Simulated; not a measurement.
Output of an unnamed-code run (abridged):

```
WARN basis.ecutwfc = 420 eV, the default
WARN dft: RAYON_NUM_THREADS=1 ignored (pool sized by the plan → 1); use --threads N
Pseudopotentials: kind: paw
Pseudopotential: Cu, paw, valence charge 19
Pseudopotential: N, paw, valence charge 5
Crystal: 12 atoms, lattice volume = 376.459 Å³
Basis set: ecut = 420 eV, 7389 PW (Γ)
Bands: 112, of which v1, the nominal top of the filled ones, is band 93 counted from 1 (92 counted from 0)
Symmetry: 8 space group operations
Space group: P4mm (ITA 99), of the structure as read, at distance tolerance 7.2e-5 Å
k-points: 10 of 49
PAW frozen core: Cu, regenerated for the run's functional, and the local potential with it
PAW frozen core: N, regenerated for the run's functional, and the local potential with it
Initial density: superposition of atomic densities (neutral atoms: chi_scale 0, normalization atom)
Initial wavefunctions: pseudopotential atomic-orbital guess
Eigensolver: davidson
Functional: x = slater, c = lda
SCF iter   1: F=—  HF=-60131.568366 eV  |F-HF|=—  |Δ(HF+E_count)|=         —  Δρ=1.70e-1  dr2=8.56e1  ethr=3.10e-3  ⟨swp⟩=6.9  Hψ=4446  notcnv=0  defer=12
all-band conjugate gradients solve this SCF's bands
preconditioner: auto → LDOS
SCF iter   2: F=—  HF=-60228.341280 eV  |F-HF|=—  |Δ(HF+E_count)|=    9.68e1  S|Δr|=    0.00e0  Δρ=3.61e-1  dr2=7.91e2  ethr=3.10e-3  ⟨swp⟩=4.9  Hψ=3511  notcnv=0  defer=120  recentre
SCF iter   3: F=—  HF=-60118.264534 eV  |F-HF|=—  |Δ(HF+E_count)|=    1.10e2  S|Δr|=    0.00e0  Δρ=2.69e-2  dr2=1.37e1  ethr=3.10e-3  ⟨swp⟩=4.0  Hψ=3330  notcnv=0  defer=117
SCF iter   4: F=—  HF=-60117.004282 eV  |F-HF|=—  |Δ(HF+E_count)|=    1.26e0  S|Δr|=    0.00e0  Δρ=3.19e-2  dr2=4.33e0  ethr=3.10e-3  ⟨swp⟩=2.3  Hψ=1890  notcnv=0  defer=123
SCF iter   5: F=—  HF=-60116.569329 eV  |F-HF|=—  |Δ(HF+E_count)|=   4.35e-1  S|Δr|=    0.00e0  Δρ=9.44e-3  dr2=3.16e0  ethr=2.33e-3  ⟨swp⟩=2.4  Hψ=1775  notcnv=0  defer=118
SCF iter   6: F=—  HF=-60116.517610 eV  |F-HF|=—  |Δ(HF+E_count)|=   5.17e-2  S|Δr|=    0.00e0  Δρ=1.42e-2  dr2=1.52e0  ethr=1.70e-3  ⟨swp⟩=2.8  Hψ=1312  notcnv=0  defer=119
SCF iter   7: F=—  HF=-60116.457064 eV  |F-HF|=—  |Δ(HF+E_count)|=   6.05e-2  S|Δr|=    0.00e0  Δρ=5.07e-3  dr2=1.13e0  ethr=8.18e-4  ⟨swp⟩=1.7  Hψ=1244  notcnv=0  defer=120
SCF iter   8: F=—  HF=-60116.437317 eV  |F-HF|=—  |Δ(HF+E_count)|=   1.97e-2  S|Δr|=    0.00e0  Δρ=3.37e-3  dr2=3.85e-1  ethr=6.09e-4  ⟨swp⟩=1.0  Hψ=1058  notcnv=0  defer=122
   [... 6 lines left out ...]
SCF iter  15: F=—  HF=-60116.424394 eV  |F-HF|=—  |Δ(HF+E_count)|=   3.48e-4  S|Δr|=    0.00e0  Δρ=4.03e-5  dr2=6.52e-6  ethr=1.04e-8  ⟨swp⟩=2.0  Hψ=1521  notcnv=0  defer=122
SCF iter  16: F=—  HF=-60116.424398 eV  |F-HF|=—  |Δ(HF+E_count)|=   3.91e-6  S|Δr|=    0.00e0  Δρ=3.37e-5  dr2=4.35e-6  ethr=3.50e-9  ⟨swp⟩=2.0  Hψ=1503  notcnv=0  defer=122
SCF iter  17: F=—  HF=-60116.424400 eV  |F-HF|=—  |Δ(HF+E_count)|=   1.46e-6  S|Δr|=    0.00e0  Δρ=1.65e-5  dr2=1.25e-6  ethr=2.34e-9  ⟨swp⟩=2.0  Hψ=1446  notcnv=0  defer=122
SCF iter  18: F=—  HF=-60116.424401 eV  |F-HF|=—  |Δ(HF+E_count)|=   1.40e-6  S|Δr|=    0.00e0  Δρ=9.14e-6  dr2=4.48e-7  ethr=6.73e-10  ⟨swp⟩=1.7  Hψ=1015  notcnv=0  defer=122
SCF iter  19: F=—  HF=-60116.424402 eV  |F-HF|=—  |Δ(HF+E_count)|=   8.84e-7  S|Δr|=    0.00e0  Δρ=8.39e-6  dr2=2.15e-7  ethr=2.41e-10  ⟨swp⟩=2.0  Hψ=1620  notcnv=0  defer=122
SCF iter  20: F=-60116.424402 eV  HF=-60116.424402 eV  |F-HF|=2.77e-8  |Δ(HF+E_count)|=   6.46e-8  S|Δr|=    0.00e0  Δρ=4.13e-6  dr2=7.82e-8  ethr=5.38e-11  ⟨swp⟩=14.2  Hψ=6228  notcnv=0
SCF 1 converged in 20 iterations: F = -60116.424402 eV  dr2 = 7.82e-8
SCF converged after 20 iterations
Stability not checked (fill_not_monotonic)
Free energy (F): -60116.424402 eV
Harris-Foulkes:  -60116.424402 eV  (|F-HF|=2.77e-8)
Internal energy: -60116.417525 eV  (E = F + TS)
E sigma→0 (E₀):  -60116.422683 eV
Entropy (-TS):   -0.006876 eV (-0.573 meV/atom)
Fermi energy:    1.952356 eV
--- Per-component energies (eV) ---
  E_band       = -5812.553202
  E_kinetic    = 2722.943077
  E_local      = -333298.975297  (includes V_loc(G=0)·N_el)
  E_nonlocal   = 8186.409488
  E_hartree    = 162179.672548
  E_xc         = -777.629332
  E_vxc        = -1003.831437  (∫ρ·V_xc dr)
  E_paw        = -16084.957836  (= ΣΔE_a)
  E_vpaw       = -6778.420547  (= ΣTr[D̂ρ^β])
  E_aug_tail   = 0.010804  (compensation charges beyond the density's cutoff)
  E_ewald      = 116951.821941
  E_core_change = 4.287080  (= ΣΔE_core)
  E_smearing   = -0.006876  (= −TS)
  E_closure    = 0.000000  (closes the sum)
  Σ components = -60116.424402   (vs F -60116.424402, Δ=0.00e0)
--- Forces (eV/Å), atoms counted from 1 ---
  atom   1  Cu     0.00000000     0.00000000    -0.08583902
  atom   2  Cu     0.00000000     0.00000000     0.97296948
  atom   3  Cu     0.00000000     0.00000000    -0.08583902
  atom   4  Cu    -0.00000000     0.00000000    -0.01075645
  atom   5  Cu     0.00000000     0.00000000     0.08874627
  atom   6  Cu     0.00000000     0.00000000    -0.01075645
  atom   7  Cu    -0.00000000     0.00000000    -0.17817945
  atom   8  Cu     0.00000000     0.00000000     0.35681607
  atom   9  Cu     0.00000000     0.00000000    -0.17817945
  atom  10  N      0.00000000     0.00000000     0.05650366
  atom  11  N     -0.00000000     0.00000000    -0.20689375
  atom  12  N     -0.00000000     0.00000000    -0.71851841
  max |Σ_I F_I| component: 7.35e-5 eV/Å
--- Stress (GPa, compression-positive) ---
       -6.278446       0.000000      -0.000000
        0.000000      -6.278446       0.000000
       -0.000000       0.000000      -3.712590
  P = ⅓ Tr σ = -5.4232 GPa (-54.232 kbar)
  The stress holds the Pulay correction. Without it, at fixed plane waves, as pw.x and ABINIT print it: P = -5.5238 GPa
--- Band table (eV; the first three rows and the last of 10) ---
  k-point 0: bands = ["-110.0757", "-110.0714", "-109.9297", "-109.6555", "-109.6512", "-109.4780", "-109.4549", "-109.2216", "-109.2174", "-68.0966", "-68.0966", "-67.9705", "-67.8209", "-67.8165", "-67.7912", "-67.7912", "-67.6812", "-67.6812", [...]
  k-point 1: bands = ["-110.0755", "-110.0716", "-109.9297", "-109.6553", "-109.6514", "-109.4780", "-109.4549", "-109.2214", "-109.2176", "-68.0966", "-68.0965", "-67.9703", "-67.8207", "-67.8168", "-67.7914", "-67.7913", "-67.6811", "-67.6809", [...]
  k-point 2: bands = ["-110.0749", "-110.0722", "-109.9297", "-109.6547", "-109.6520", "-109.4780", "-109.4549", "-109.2208", "-109.2182", "-68.0967", "-68.0962", "-67.9700", "-67.8203", "-67.8175", "-67.7917", "-67.7916", "-67.6809", "-67.6800", [...]
  k-point 9: bands = ["-110.0736", "-110.0734", "-109.9297", "-109.6534", "-109.6532", "-109.4780", "-109.4549", "-109.2196", "-109.2194", "-68.1142", "-68.0791", "-67.9692", "-67.8194", "-67.8192", "-67.8063", "-67.7775", "-67.6962", "-67.6623", [...]
```

The structure:

```xyz
12
Lattice="3.8395 0.0000 0.0000 0.0000 3.8395 0.0000 0.0000 0.0000 25.5368" Properties=species:S:1:pos:R:3 pbc="T T T"
Cu     0.0000     1.9198     9.9073
Cu     0.0000     0.0000     8.0000
Cu     1.9198     0.0000     9.9073
Cu     0.0000     1.9198    13.7221
Cu     0.0000     0.0000    11.8147
Cu     1.9198     0.0000    13.7221
Cu     0.0000     1.9198    17.5368
Cu     0.0000     0.0000    15.6294
Cu     1.9198     0.0000    17.5368
N      0.0000     0.0000     9.9073
N      0.0000     0.0000    13.7221
N      0.0000     0.0000    17.5368
```

**Question.** Reconstruct the input of this run.

**Answer.** Other spellings and defaults could give the same log, and not every line can be read from it. The input that was run (DFT, LDA (PW92), plane waves, PAW files made with PBE):

Unnamed-code input:
```yaml
# Cu3N
crystal:
  lattice:
    - [3.83950600, 0.00000000, 0.00000000]
    - [0.00000000, 3.83950600, 0.00000000]
    - [0.00000000, 0.00000000, 25.53680000]
  atoms:
    - { symbol: Cu, position: [0.00000000, 0.50000000, 0.38796200] }
    - { symbol: Cu, position: [0.00000000, 0.00000000, 0.31327300] }
    - { symbol: Cu, position: [0.50000000, 0.00000000, 0.38796200] }
    - { symbol: Cu, position: [0.00000000, 0.50000000, 0.53734600] }
    - { symbol: Cu, position: [0.00000000, 0.00000000, 0.46265400] }
    - { symbol: Cu, position: [0.50000000, 0.00000000, 0.53734600] }
    - { symbol: Cu, position: [0.00000000, 0.50000000, 0.68672700] }
    - { symbol: Cu, position: [0.00000000, 0.00000000, 0.61203400] }
    - { symbol: Cu, position: [0.50000000, 0.00000000, 0.68672700] }
    - { symbol: N, position: [0.00000000, 0.00000000, 0.38796200] }
    - { symbol: N, position: [0.00000000, 0.00000000, 0.53734600] }
    - { symbol: N, position: [0.00000000, 0.00000000, 0.68672700] }
kpoints:
  mp_grid:
    grid: [7, 7, 1]
hamiltonian:
  xc: lda
  pseudopotentials:
    paw: { folder: ./paw }
    kind: paw
scf:
  occupations:
    method: methfessel_paxton
    width: 0.136 eV
output:
  forces: true
  eigenvalues: true
  stress: true
```

The starting cell comes from a database of computed structures (which also holds hypothetical and non-ambient phases and stackings), without a prior relaxation at this level. The slab is cut from that crystal, and its faces are unrelaxed. Its lattice was rescaled in the plane by a random factor within 2.5 % of one. Spin polarisation is off. The two faces of this cut differ, and no dipole correction was used.

The unnamed code is a program for electronic structure.
